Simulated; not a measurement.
Input:

```xyz
18
Lattice="3.0974 6.1947 3.0974 3.0974 -6.1947 3.0974 6.1947 3.0974 -3.0974" Properties=species:S:1:pos:R:3 pbc="T T T"
Eu     6.1947     0.0000     0.0000
Ba    -0.0223     0.0000     0.0223
Ba     3.1196     3.0974    -0.0223
Ba     6.1947     6.1947     0.0000
Ba     9.2936     3.0974    -0.0015
Ba     6.1932     3.0974     3.0989
F      7.6917     1.4994     1.4970
F      7.7441     4.6448    -1.5477
F      4.6470     4.6448     1.5494
F      4.6994     1.4962    -1.4954
F     10.7854     4.6977     1.6019
F      4.6993    -1.4971     1.4933
F      7.6901    -1.4962     1.4954
F      7.6902     1.4971    -1.4933
F      4.7014     1.4971     1.4954
F      7.7951     4.6953     1.6004
F     10.8399     1.5500     1.5480
F      7.7428     1.5500     4.6451
```

Spin-polarised, with starting moments of sign Eu+ Ba0 Ba0 Ba0 Ba0 Ba0 F0 F0 F0 F0 F0 F0 F0 F0 F0 F0 F0 F0.

Level of theory: r2SCAN, PAW, 500 eV (spin-orbit coupling left out). Γ-centred 4×4×4 mesh, Fermi–Dirac width 0.01 eV.

What pressure does the calculation give?

-1.9 GPa.

Estimate the gap of the supercell.

0.55 eV.

Other magnetic orders, which the real material may have, were not ruled out. The state of the 4f shell was not checked for lower solutions. In so small a cell the defect repeats every few ångströms: this is an ordered compound, not a dilute defect. The defect started on the symmetric site and kept its symmetry, so it may sit on a saddle. The cell was made from BaF$_{2}$ in the fluorite structure (space group Fm-3m, No. 225) by this change: Eu on a Ba site. The defect cell is spin-polarised and ends with 7.0 μB.
